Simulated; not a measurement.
Consider this model of amorphous Hf₁₈O₃₅H. The frame is taken from the quench, at a set temperature of 300 K (mean kinetic temperature of the stretch 402 K), run with the CHGNet potential and a short-range wall. O atoms were pushed apart under 1.9 Å during the dynamics, to hinder bonds among them. The volume is set by the preparation, not predicted. It is a model cell: composition and starting density were chosen by hand, and all elements were melted together. Formal charges leave 3 electrons over. The stretch lasted under a few ps.

```
Hf18HO35
1.0
    8.84010     0.00000     0.00000
    0.00000     8.84010     0.00000
    0.00000     0.00000     8.84010
Hf O H
18 35 1
Direct
  0.58759   0.18383   0.31010
  0.73411   0.32866   0.77916
  0.01599   0.28298   0.47052
  0.13277   0.65276   0.41200
  0.84295   0.90772   0.18367
  0.33621   0.44841   0.20308
  0.50747   0.11455   0.95814
  0.40901   0.83572   0.17668
  0.96810   0.36431   0.09944
  0.74752   0.55561   0.36428
  0.98631   0.04515   0.85174
  0.30490   0.04821   0.53187
  0.66160   0.63930   0.02148
  0.17627   0.46061   0.80456
  0.45410   0.42042   0.57270
  0.90143   0.67258   0.75115
  0.71304   0.96676   0.61058
  0.31612   0.79920   0.75586
  0.88677   0.18980   0.64579
  0.83865   0.78260   0.96785
  0.01839   0.00152   0.08460
  0.10285   0.43214   0.29276
  0.51003   0.30992   0.81514
  0.22625   0.71879   0.22248
  0.13942   0.12792   0.39320
  0.68773   0.07604   0.81490
  0.99298   0.54758   0.56247
  0.35338   0.54296   0.41645
  0.67956   0.42832   0.56017
  0.22681   0.30788   0.63022
  0.43060   0.59988   0.05758
  0.42570   0.22544   0.13229
  0.48722   0.20014   0.52496
  0.41256   0.99459   0.32843
  0.37659   0.57637   0.72401
  0.12407   0.69085   0.83173
  0.65620   0.04331   0.11651
  0.78828   0.51406   0.12818
  0.88442   0.22513   0.95376
  0.69253   0.56105   0.80577
  0.63257   0.73567   0.25668
  0.47969   0.89937   0.62896
  0.19860   0.02203   0.77536
  0.84568   0.30580   0.31555
  0.56826   0.41432   0.28838
  0.21501   0.82795   0.54129
  0.74781   0.01130   0.38386
  0.40778   0.90359   0.96435
  0.71330   0.70457   0.57002
  0.92643   0.72112   0.31864
  0.95396   0.45588   0.85709
  0.18544   0.39665   0.02461
  0.90652   0.89280   0.69568
  0.63382   0.67963   0.65328
```

All values below come from PBE, scalar-relativistic without spin-orbit coupling (plane waves to 420 eV, PAW). Sampling: the zone centre alone; Fermi-Dirac width 0.02 eV; collinear spin, started from a total moment of 1 μB (at the end a net moment of 1.0 μB). One k-point is coarse where levels lie close to the Fermi energy, as here: forces can move by some tenths of an eV/Å on a denser mesh.

Question: What static pressure (without the ions' kinetic part) does the frame have on this sampling and cutoff?

Answer: 2.74 GPa

Question: Give the DFT forces beside those of the CHGNet potential, and the mean absolute difference of the components.

Answer: 
```
atom     Fx     Fy     Fz  Fx CHGNet  Fy CHGNet  Fz CHGNet
----  -----  -----  -----  ---------  ---------  ---------
Hf1    0.80  -0.63  -1.11       0.72      -1.04      -0.68
Hf2    1.03  -0.44  -0.25       0.89      -0.41      -0.42
Hf3   -0.43   0.76   0.98      -0.16       0.61       0.52
Hf4   -0.30   1.13  -0.43      -0.32       1.13      -0.14
Hf5    0.15  -0.98   0.50       0.56      -0.28       0.47
Hf6    1.22  -0.18  -1.21       0.68       0.13      -1.05
Hf7    0.29   1.48  -1.69      -0.04       0.22      -1.40
Hf8    0.81  -2.55   1.00       0.38      -1.68       0.81
Hf9   -1.04   1.20   0.75      -0.36       0.61       0.96
Hf10  -0.56   0.22   0.73       0.04       0.34       0.78
Hf11   0.32   0.20   1.24       0.51      -0.25       1.08
Hf12  -0.78   1.27  -0.71      -0.78       0.33      -0.12
Hf13  -2.77   0.49  -1.80      -1.97       1.10      -1.22
Hf14   0.95  -1.03   0.55       0.97      -0.25      -0.10
Hf15   0.08  -0.09   0.75      -0.25      -0.34       1.40
Hf16  -1.01  -1.02   0.56      -0.63      -0.83       0.18
Hf17  -1.25   0.24  -1.16      -1.24      -0.23      -1.07
Hf18  -0.18  -0.07   1.02      -0.18       0.43       0.54
O19    0.37  -0.08  -0.28       0.17       0.09      -0.06
O20   -0.35   0.22   0.07      -0.73       0.00       0.39
O21   -0.49   0.15  -0.66      -0.73      -0.06      -0.75
O22    0.90   0.21   0.66       0.72       0.12       0.41
O23   -0.71  -0.61   0.10       0.19      -0.33       0.21
O24    0.43   0.55  -1.00       0.41       0.45      -0.77
O25    0.37  -1.04   0.48       0.23      -0.56       0.46
O26    0.04  -0.38  -0.93      -0.06      -0.16      -0.83
O27   -0.17  -1.00   1.04      -0.26      -0.98       0.88
O28   -1.49   0.60  -0.05      -0.85       0.27      -0.05
O29    0.91  -0.89   0.06       0.52      -0.77       0.02
O30   -0.61   0.67  -0.23      -0.53       0.81       0.02
O31    0.76   0.15   0.34       0.91       0.01       0.19
O32   -0.77   1.00   0.89      -0.38       1.01       0.88
O33    0.56  -1.92  -0.91       0.42      -1.00      -0.96
O34    0.32   0.75   0.77       0.47       0.46       0.23
O35   -1.04   0.72   0.47      -0.70       0.38       0.24
O36    0.02  -0.06  -0.58      -0.01      -0.23      -0.27
O37   -0.23  -0.23   0.32      -0.21      -0.08       0.49
O38    3.26  -2.21   1.27       2.04      -1.71       0.60
O39   -0.65  -0.82  -0.02      -0.90      -0.87      -0.21
O40    0.28   0.98   1.36       0.30       0.15       1.69
O41   -0.98   0.13  -0.97      -0.53       0.15      -1.24
O42    0.82   0.84   0.71       1.06       0.71       0.29
O43    0.63  -0.39  -0.89      -0.01      -0.14      -0.53
O44   -0.07  -0.29  -0.23      -0.07       0.16      -0.14
O45   -0.65  -0.22   0.38      -0.46      -0.19       0.26
O46   -0.22  -0.48   0.24      -0.25      -0.42       0.11
O47    0.02   0.47   1.15      -0.08       0.30       1.02
O48   -0.15   0.06  -1.19      -0.13       0.02      -0.72
O49   -0.49   2.07   1.33      -0.32       1.76       0.49
O50    0.02   0.55  -0.11      -0.35       0.15      -0.15
O51   -0.13   1.00  -0.45      -0.42       0.93      -0.53
O52    0.32  -0.13  -0.91       0.29      -0.05      -0.67
O53    0.66  -0.13  -0.22       0.51       0.17      -0.21
H54    1.20  -0.27  -1.71       0.92      -0.12      -1.30
```
(forces in eV/Å)
Mean absolute difference 0.278 eV/Å against an r.m.s. DFT component of 0.87 eV/Å.
